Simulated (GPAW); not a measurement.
## A self-consistent single point of TiSi2 (Fddd, 6 atoms in the cell) with GPAW

Method of the run: PBE, GPAW PAW datasets PBE (gpaw-data 1.0.1) (plane waves; GPAW 25.7.0).

Input:

```python
from ase import Atoms
from ase.units import GPa
from gpaw import GPAW

atoms = Atoms(['Ti', 'Ti', 'Si', 'Si', 'Si', 'Si'],
              cell=[[0.000000, 4.145926, 4.292314],
                    [2.405998, 0.000000, 4.292314],
                    [2.405998, 4.145926, 0.000000]],
              positions=[[2.405998, 4.145926, 4.292314],
                         [3.608997, 6.218889, 6.438471],
                         [2.405998, 6.943846, 4.292314],
                         [2.405998, 1.348006, 4.292314],
                         [1.202999, 3.420969, 2.146157],
                         [1.202999, 0.724957, 2.146157]],
              pbc=True)

calc = GPAW(mode={'name': 'pw', 'ecut': 800},
            xc='PBE',
            kpts=(7, 7, 7),
            occupations={'name': 'methfessel-paxton', 'width': 0.272, 'order': 0},
            nbands=-10,
            convergence={'density': 1e-05, 'energy': 1e-05},
            symmetry={'symmorphic': False, 'tolerance': 0.0005},
            maxiter=120,
            txt='-')

atoms.calc = calc

energy = atoms.get_potential_energy()
print('Energy (eV):', round(energy, 6))
forces = atoms.get_forces()
print('Forces (eV/Ang):')
print(forces.round(5))
stress = atoms.get_stress()
print('Stress (GPa, Voigt):', (stress / GPa).round(4))
```

Log, with long lists cut:

```
Input parameters:
  convergence: {density: 1e-05,
                energy: 1e-05}
  kpts: [7 7 7]
  maxiter: 120
  mode: {ecut: 800,
         name: pw}
  nbands: -10
  occupations: {name: methfessel-paxton,
                order: 0,
                width: 0.272}
  symmetry: {symmorphic: False,
             tolerance: 0.0005}
  xc: PBE

species:
  Ti:
    name: Titanium
    Z: 22.0
    valence: 12
    core: 10
    charge: 0.0
    file: Ti.PBE.gz

    # Using partial waves for Ti as LCAO basis

  Si:
    name: Silicon
    Z: 14.0
    valence: 4
    core: 10
    charge: 0.0
    file: Si.PBE.gz

    # Using partial waves for Si as LCAO basis

Reference energy: -77993.405564  # eV

Spin-paired calculation

site-packages/gpaw/utilities/gpts.py:44: UserWarning: Initial realspace grid (40,36,32) inconsistent with symmetries.
site-packages/gpaw/utilities/gpts.py:71: UserWarning: Using symmetrized grid: (40,40,40).

  warnings.warn('Using symmetrized grid: ({},{},{}).\n'.format(*N_c))
Convergence criteria:
 Maximum [total energy] change in last 3 cyles: 1e-05 eV / valence electron
 Maximum integral of absolute [dens]ity change: 1e-05 electrons / valence electron
 Maximum integral of absolute [eigenst]ate change: 4e-08 eV^2 / valence electron
 Maximum number of scf [iter]ations: 120

Symmetries present (total): 8
Symmetries with fractional translations: 4
343 k-points: 7 x 7 x 7 Monkhorst-Pack grid
64 k-points in the irreducible part of the Brillouin zone
       k-points in crystal coordinates                weights
   0:     0.00000000    0.00000000    0.00000000          1/343
   1:     0.00000000    0.14285714    0.14285714          2/343
   2:     0.00000000    0.28571429    0.28571429          2/343
   [... 7 lines left out ...]
          ...
  63:     0.42857143    0.42857143    0.42857143          8/343

Wave functions: Plane wave expansion
  Cutoff energy: 800.000 eV
  Number of coefficients (min, max): 4360, 4418
  Pulay-stress correction: 0.000000 eV/Ang^3 (de/decut=0.000000)

Occupation numbers: Methfessel-Paxton:
  width: 0.2720  # eV
  order: 0

Eigensolver

Densities:
  Coarse grid: 40*40*40 grid
  Fine grid: 80*80*80 grid
  Total Charge: 0.000000

Density mixing:
  Method: separate
  Backend: pulay
  Linear mixing parameter: 0.05
  old densities: 5
  Damping of long wavelength oscillations: 50

Hamiltonian:
  XC and Coulomb potentials evaluated on a 80*80*80 grid
  External potential:
    NoExternalPotential

XC parameters: PBE with 2 nearest neighbor stencil

Number of atoms: 6
Number of atomic orbitals: 42
Number of bands in calculation: 30
Number of valence electrons: 40
Bands to converge: occupied

Density initialized from atomic densities
  30 bands from LCAO basis set

Atomic positions and initial magnetic moments

Positions:
   0 Ti     2.405998    4.145926    4.292314    ( 0.0000,  0.0000,  0.0000)
   1 Ti     3.608997    6.218889    6.438471    ( 0.0000,  0.0000,  0.0000)
   2 Si     2.405998    6.943846    4.292314    ( 0.0000,  0.0000,  0.0000)
   3 Si     2.405998    1.348006    4.292314    ( 0.0000,  0.0000,  0.0000)
   4 Si     1.202999    3.420969    2.146157    ( 0.0000,  0.0000,  0.0000)
   5 Si     1.202999    0.724957    2.146157    ( 0.0000,  0.0000,  0.0000)

Unit cell:
           periodic     x           y           z      points  spacing
  1. axis:    yes    0.000000    4.145926    4.292314    40     0.0936
  2. axis:    yes    2.405998    0.000000    4.292314    40     0.0936
  3. axis:    yes    2.405998    4.145926    0.000000    40     0.0936

  Lengths:   5.967635   4.920649   4.793488
  Angles:   75.793126  53.066906  51.139968

Effective grid spacing dv^(1/3) = 0.1102

     iter     time        total  log10-change:
                         energy   eigst   dens
iter:   1 --:--:--   -38.420898
iter:   2 --:--:--   -38.521246   -0.65  -1.22
iter:   3 --:--:--   -38.335264   -1.26  -1.23
iter:   4 --:--:--   -38.593588   -1.30  -1.64
iter:   5 --:--:--   -38.330136   -1.20  -1.75
iter:   6 --:--:--   -38.627576   -1.11  -1.93
   [... 3 lines left out ...]
iter:  10 --:--:--   -38.311195   -2.68  -2.77
iter:  11 --:--:--   -38.310601   -3.88  -3.10
iter:  12 --:--:--   -38.311603   -3.67  -3.34
iter:  13 --:--:--   -38.310508   -3.96  -2.99
iter:  14 --:--:--   -38.310500   -4.52  -3.43
iter:  15 --:--:--   -38.310732c  -4.46  -3.52
iter:  16 --:--:--   -38.311045   -4.45  -3.31
iter:  17 --:--:--   -38.310734c  -5.22  -3.13
iter:  18 --:--:--   -38.310512   -4.42  -3.27
iter:  19 --:--:--   -38.310598c  -5.75  -3.61
iter:  20 --:--:--   -38.310507c  -4.48  -3.43
iter:  21 --:--:--   -38.310646c  -4.52  -3.75
iter:  22 --:--:--   -38.310681c  -5.20  -3.45
iter:  23 --:--:--   -38.310511c  -4.71  -3.44
iter:  24 --:--:--   -38.310509c  -5.37  -4.43
   [... 3 lines left out ...]
iter:  28 --:--:--   -38.310513c  -6.17  -4.22
iter:  29 --:--:--   -38.310516c  -6.45  -4.63
iter:  30 --:--:--   -38.310508c  -6.18  -4.74
iter:  31 --:--:--   -38.310512c  -6.94  -4.33
iter:  32 --:--:--   -38.310514c  -7.02  -4.95
iter:  33 --:--:--   -38.310512c  -7.89c -5.24c

Converged after 33 iterations.

Dipole moment: (-3.232786, -5.570617, -5.767309) |e|*Ang

Energy contributions relative to reference atoms: (reference = -77993.405564)

Kinetic:        +35.829982
Potential:      -29.016823
External:        +0.000000
XC:             -45.009243
Entropy (-ST):   -0.090200
Local:           -0.069327
SIC:             +0.000000
--------------------------
Free energy:    -38.355612
Extrapolated:   -38.310512

Showing only first 2 kpts
 Kpt  Band  Eigenvalues  Occupancy
  0    18      7.74207    2.00000
  0    19      8.17569    2.00000
  0    20      8.61589    2.00000
  0    21     11.54867    0.00000

  1    18      8.74530    1.99996
  1    19      8.85785    1.99955
  1    20      8.97980    1.99594
  1    21     11.34513    0.00000

Fermi level: 9.53247

No gap
No difference between direct/indirect transitions
Energy (eV): -38.310512

Forces in eV/Ang:
  0 Ti    0.00000    0.00000    0.00000
  1 Ti    0.00000    0.00000    0.00000
  2 Si    0.00000   -0.00242    0.00000
  3 Si   -0.00000    0.00242    0.00000
  4 Si   -0.00000    0.00242   -0.00000
  5 Si   -0.00000   -0.00242   -0.00000

Stress tensor:
     0.001367     0.000000     0.000000
     0.000000     0.005932     0.000000
     0.000000     0.000000    -0.001091
Stress (GPa, Voigt): [ 0.219   0.9504 -0.1748  0.      0.      0.    ]
```

The run converged in 33 iterations. GPAW prints stress with tension positive.

The starting cell comes from a database of computed structures (which also holds hypothetical and non-ambient phases and stackings), without a prior relaxation at this level. Its lattice was rescaled by a random factor within 2.5 % of one. Spin polarisation is off.

Cost on one core of a shared machine: roughly 5 min.
